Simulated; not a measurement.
A periodic model of amorphous Si30N42 on fcc Rh (111): The frame is taken from a snapshot of dynamics held at 1440 K (mean kinetic temperature of the stretch 1409 K), run with the CHGNet potential and a short-range wall. N atoms were pushed apart under 1.9 Å during the dynamics, to hinder bonds among them. The film was packed at a set density and make-up, and crystal atoms are held in the hot stages. The stretch lasted under a few ps.

```xyz
120
Lattice="8.1247 0.0000 0.0000 0.0000 9.3816 0.0000 0.0000 0.0000 20.2649" Properties=species:S:1:pos:R:3 pbc="T T T"
Rh     0.2607     1.3105     0.3057
Rh     1.2988     3.4844     0.1491
Rh     0.0972     6.1647     0.1331
Rh     1.4726     8.3997     0.1132
Rh     2.9008     1.3532     0.1216
Rh     4.0520     3.8569     0.2756
Rh     2.9187     5.9183    19.8253
Rh     4.2215     8.2713     0.4180
Rh     5.5406     1.5345     0.2563
Rh     6.4938     3.9541    20.2252
Rh     5.4667     6.0341     0.2567
Rh     6.8716     8.3502     0.4408
Rh     1.3541     0.7818     2.5113
Rh     0.0000     3.1272     2.5113
Rh     1.3541     5.4726     2.5113
Rh     0.0000     7.8180     2.5113
Rh     4.0623     0.7818     2.5113
Rh     2.7082     3.1272     2.5113
Rh     4.0623     5.4726     2.5113
Rh     2.7082     7.8180     2.5113
Rh     6.7705     0.7818     2.5113
Rh     5.4164     3.1272     2.5113
Rh     6.7705     5.4726     2.5113
Rh     5.4164     7.8180     2.5113
Rh     0.0000     0.0000     4.7225
Rh     1.3541     2.3454     4.7225
Rh     0.0000     4.6908     4.7225
Rh     1.3541     7.0362     4.7225
Rh     2.7082     0.0000     4.7225
Rh     4.0623     2.3454     4.7225
Rh     2.7082     4.6908     4.7225
Rh     4.0623     7.0362     4.7225
Rh     5.4164     0.0000     4.7225
Rh     6.7705     2.3454     4.7225
Rh     5.4164     4.6908     4.7225
Rh     6.7705     7.0362     4.7225
Rh     0.0652     1.8524     7.9095
Rh     1.4777     3.6844     6.8576
Rh     8.0765     6.3286     6.8772
Rh     1.4839     8.6880     6.7941
Rh     2.9458     1.5199     7.2221
Rh     3.9380     4.3340     7.7076
Rh     2.4982     6.2636     7.1246
Rh     4.1158     8.6107     7.3899
Rh     5.2865     1.7795     7.3815
Rh     6.6918     4.1655     7.0426
Rh     5.5798     6.4618     6.7253
Rh     6.6002     8.9434     7.3291
Si     2.7310     0.5562    13.3623
Si     3.5777     7.0308    13.2975
Si     7.7179     8.3283    16.1316
Si     2.8968     9.3145    16.5576
Si     4.3993     4.0857    15.8623
Si     1.2869     3.6889    15.1691
Si     4.6409     1.7243    14.3262
Si     7.4711     0.6274    12.4901
Si     4.7007     8.0270    18.6311
Si     1.1207     3.0193    12.2477
Si     6.4509     2.8025    10.3132
Si     6.7080     7.3704    13.5968
Si     2.4833     5.3306    11.0691
Si     0.9783     1.8790    17.5653
Si     4.3838     6.2953     9.0390
Si     1.4175     6.6088    15.5668
Si     8.0515     4.9986    12.3827
Si     5.8343     0.5233     9.5067
Si     3.8722     2.4789    11.4362
Si     3.1630     2.6706    18.3480
Si     6.8639     0.1719    18.1016
Si     5.2724     5.1113    11.5909
Si     5.2932     5.0713    17.6923
Si     0.5030     9.0089     8.8824
Si     4.5690     7.1317    15.6889
Si     2.9843     9.1210     9.6648
Si     6.9226     1.7157    15.4160
Si     0.7990     7.7315    18.4054
Si     1.1702     7.8707    11.8574
Si     0.3374     4.7677    17.8704
N      2.9084     5.5750     9.5422
N      2.5125     1.0814    17.8326
N      6.8166     0.4295    16.5095
N      1.4726     8.1385    16.5544
N      3.0135     6.6975    14.9184
N      5.5904     5.6191    10.0562
N      0.9749     6.0003    11.6305
N      6.6957     4.0711    18.3690
N      3.8481     1.7837    12.9302
N      5.2355     3.3748    11.5288
N      7.8068     7.4264    14.8982
N      1.1830     5.9524    18.7334
N      0.9873     3.9705    13.5466
N      2.5310     3.4229    11.3319
N      0.4485     2.2535    15.7342
N      4.0692     7.9339     9.3536
N      1.6947     0.8728     8.5816
N      5.1592     7.5884    14.1662
N      1.0513     1.2297    12.8138
N      7.2877     7.8927    17.9454
N      4.1822     8.3571    16.8898
N      5.3515     2.8094    15.3777
N      3.6031     0.5713    14.9190
N      2.9931     3.6483    15.0332
N      6.7198     1.0006    13.8888
N      4.5887     6.3479    18.5687
N      6.4791     5.8355    12.8693
N      7.8743     8.4372    12.5174
N      3.7871     5.7984    12.1809
N      7.7199     3.7525    11.2760
N      4.3080     3.7564    17.7246
N      1.2739     8.5802    10.4128
N      5.3678     5.4860    16.0728
N      8.0483     1.1608    18.6338
N      4.1594     1.0763    10.2112
N      0.6686     5.0947    16.1219
N      2.6784     8.2830    12.7205
N      6.8562     1.2673    10.9033
N      5.1356     0.3180    18.8702
N      6.8002     8.6012     9.1650
N      6.7052     2.9143     8.5636
N      1.4682     3.5442    18.1916
```

All values below come from PBE, scalar-relativistic without spin-orbit coupling (plane waves to 420 eV, PAW). Sampling: a 2×2×1 Γ-centred mesh; Fermi-Dirac width 0.1 eV; no spin polarisation.

Task: What static pressure (without the ions' kinetic part) does the frame have on this sampling and cutoff?

Result: 2.68 GPa

Task: Which atoms bear the largest forces, and how large is the r.m.s. force component?

Result: Si51 (7.30 eV/Å along [-0.06, 0.60, 0.80]), Si59 (6.62 eV/Å along [0.45, 0.58, 0.68]), N110 (6.15 eV/Å along [0.48, 0.31, -0.82]), N101 (5.84 eV/Å along [-0.77, -0.44, 0.46]), Si58 (5.82 eV/Å along [0.00, -0.88, -0.48]), N106 (5.36 eV/Å along [-0.59, -0.79, 0.18]), N89 (5.35 eV/Å along [0.38, -0.75, -0.54]), N85 (5.25 eV/Å along [0.61, 0.79, -0.07]). The r.m.s. component is 1.74 eV/Å.
